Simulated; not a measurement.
Si, response to strain

The parent structure is Si in the diamond structure (space group Fd-3m, No. 227; a = 5.444 Å). Axes: x, y, z lie along the cube axes.

Strains are applied to the cell and any free atomic positions relax; under biaxial strain the out-of-plane vector relaxes too.

Level of theory: r2SCAN (plane waves to 500 eV, PAW, spin-orbit coupling left out), earlier PAW set.

```tsv
change	volume per atom	electron mass	gap character	smallest direct gap	space group
base	20.17 Å³	0.91 mₑ along k, 0.19 mₑ across (off the special points)	indirect, Γ → Γ–X (87 % along)	2.74 eV	Fd-3m (No. 227)
biaxial strain −1.74 %, plane normal [001], relaxed out of plane	19.72 Å³	0.89 mₑ along k, 0.19 mₑ across (off the special points)	indirect, Γ → Γ–X (87 % along)	2.63 eV	I4_1/amd (No. 141)
biaxial strain −1.51 %, plane normal [001], relaxed out of plane	19.78 Å³	0.90 mₑ along k, 0.19 mₑ across (off the special points)	indirect, Γ → Γ–X (87 % along)	2.65 eV	I4_1/amd (No. 141)
biaxial strain −1.04 %, plane normal [001], relaxed out of plane	19.90 Å³	0.90 mₑ along k, 0.19 mₑ across (off the special points)	indirect, Γ → Γ–X (87 % along)	2.67 eV	I4_1/amd (No. 141)
biaxial strain +3.26 %, plane normal [110], relaxed out of plane	21.22 Å³	0.94 mₑ along k, 0.19 mₑ across (off the special points)	indirect, Γ → Γ–T (80 % along)	2.17 eV	Imma (No. 74)
biaxial strain +2.84 %, plane normal [111], relaxed out of plane	21.10 Å³	–	indirect, Γ → F–Γ (13 % along)	2.38 eV	R-3m (No. 166)
isotropic strain +0.79 %	20.65 Å³	0.93 mₑ along k, 0.20 mₑ across (off the special points)	indirect, Γ → Γ–X (87 % along)	2.73 eV	Fd-3m (No. 227)
uniaxial strain ε_zz = +3.83 %	20.94 Å³	0.94 mₑ along k, 0.19 mₑ across (off the special points)	indirect, Γ → k = (0, 0.400, 0.400) in the run's primitive reciprocal basis	?	I4_1/amd (No. 141)
tensor shear ε_xz = −0.50 %	20.17 Å³	–	indirect, Γ → k = (0.400, 0, 0.400) in the run's primitive reciprocal basis	2.63 eV	Imma (No. 74)
```

**Question.** What belongs in the blanks?

**Answer.** 
- uniaxial strain ε_zz = +3.83 %, smallest direct gap: 2.58 eV

A biaxial case was relaxed in a doubled cell and then solved in the primitive one. Effective masses come from finite differences of ±0.01 Å⁻¹. Along k means along the line from Γ to the band edge. Whether these cells are dynamically stable was not tested. k-point labels follow each cell's own Brillouin zone. Band edges are placed at the nearest sampled k-point, and the sampling differs between cells, so small differences in their position (80 % against 87 % along, or 0.400 in the reciprocal basis) are not an effect of strain. The masses are taken at these points, so small differences in the mass along k between rows with different positions can come from the sampling too.

The program is a code for electronic structure.
